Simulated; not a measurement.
A junction of SrTiO3 and SrHfO3 (cubic perovskite type) with the (001) plane, the lattice of KTaO3, plain interfaces has a valence offset of -0.21 eV and a conduction offset of +1.91 eV (SrHfO3 less SrTiO3; cell of 4/4 layers).

Plane-wave PAW runs of the program at 420 eV without spin–orbit coupling: superlattices relaxed at PBE give the line-up of the potential, and HSE06 the edges of the strained bulks, on coarser meshes and at the points of PBE's edges. Conduction edges are the lowest valleys, and lattices are PBE's, which mostly lie over measured ones. Materials are held in the type named, stable or not, and perovskites are cubic and untilted by symmetry.

The pair is picked from cases where an offset moves by 0.05 eV or more; larger jumps than 0.2 eV per 1 % of strain, or 0.6 eV, are left out as doubtful line-ups.

Q: How do they change on going to the lattice of SrTiO3, all else kept?

A: The valence offset moves by +0.06 eV to -0.15 eV, and the conduction offset moves by -0.09 eV to +1.82 eV.
